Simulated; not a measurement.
The reference is HgTe in the zinc blende structure (space group F-43m, No. 216; a = 6.651 Å).

The other end (x = 1) is CdTe in the zinc blende structure (space group F-43m, No. 216): 36.23 Å³/atom, gap 0.59 eV.

Method: PBE, PAW, 420 eV (no spin-orbit coupling).

Base values:

* **Volume per atom**: 36.77 Å³
* **Band gap**: zero

One thing is altered: Cd replaces 50.0 % of the Hg, ordered in a cell of 8 atoms (starting symmetry I-42d) and fully relaxed.

Tabulated Pauling electronegativity and covalent radius: Hg 2.00, 1.32 Å; Cd 1.69, 1.44 Å.

Starting cell:

```
CELL_PARAMETERS angstrom
      0.00000    -6.63439     0.00000
      0.00000     0.00000    -6.63439
      6.63439     3.31719     3.31719
ATOMIC_POSITIONS crystal
  Te 0.62500 0.62500 0.75000
  Te 0.12500 0.12500 0.75000
  Te 0.37500 0.87500 0.25000
  Te 0.87500 0.37500 0.25000
  Cd 0.00000 0.00000 0.00000
  Hg 0.50000 0.50000 0.00000
  Cd 0.75000 0.25000 0.50000
  Hg 0.25000 0.75000 0.50000
```

Problem. What does the calculation give for the volume per atom, mean first-shell distances and band gap after the change?

Solution. The volume per atom shrinks by 0.27 Å³ to 36.50 Å³; the mean first-shell distances comes out as Hg–Te 2.879 Å (end compound 2.880 Å), Cd–Te 2.867 Å (end compound 2.866 Å); the band gap stays zero.

Each cell is one ordered arrangement of few atoms, which overstates ordering effects compared with a random alloy. With Hg and Te present, leaving out spin-orbit coupling can change the band edges. Stability against distortions was not tested. The final runs are not spin-polarised. HgTe is a zero-gap semimetal in reality too, but the zero gap of CdHgTe2 can be the functional's error rather than a property of the material.
